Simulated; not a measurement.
We consider Rb2TiCl6 (Fm-3m, No. 225, 9 atoms in the cell; start COD 1010193), described by LDA (PAW).

Numerical settings: plane-wave cutoff 520 eV, 6×6×6 k mesh, Fermi–Dirac smearing 0.01 eV, no spin polarisation, scalar-relativistic PAW data made under PBE.

Cell (measured lattice):

```cif
data_Cl6Rb2Ti
_chemical_formula_sum 'Rb2 Ti1 Cl6'
_space_group_name_H-M_alt 'P 1'
_space_group_IT_number 1
_cell_length_a 7.01591
_cell_length_b 7.01591
_cell_length_c 7.01591
_cell_angle_alpha 60.000
_cell_angle_beta 60.000
_cell_angle_gamma 60.000
loop_
_space_group_symop_operation_xyz
  'x, y, z'
loop_
_atom_site_label
_atom_site_type_symbol
_atom_site_fract_x
_atom_site_fract_y
_atom_site_fract_z
_atom_site_occupancy
Rb1 Rb 0.75000 0.75000 0.75000 1
Rb2 Rb 0.25000 0.25000 0.25000 1
Ti1 Ti 0.00000 0.00000 0.00000 1
Cl1 Cl 0.76500 0.76500 0.23500 1
Cl2 Cl 0.23500 0.23500 0.76500 1
Cl3 Cl 0.76500 0.23500 0.76500 1
Cl4 Cl 0.23500 0.76500 0.23500 1
Cl5 Cl 0.23500 0.76500 0.76500 1
Cl6 Cl 0.76500 0.23500 0.23500 1
```

Question: Predict the band gap, smallest direct gap on the k points sampled and direct gap at Γ.

Answer: 
- band gap = 2.06 eV
- smallest direct gap on the k points sampled = 2.08 eV
- direct gap at Γ = 2.12 eV

Note: the file's cell can be that of a phase stable at another temperature; cell and atoms aren't relaxed at this level (largest force component 0.06 eV/Å, pressure -1.8 GPa).

Spin–orbit coupling is not included.

The computed numbers hold no vibrational or temperature effects.

The program is a first-principles code.
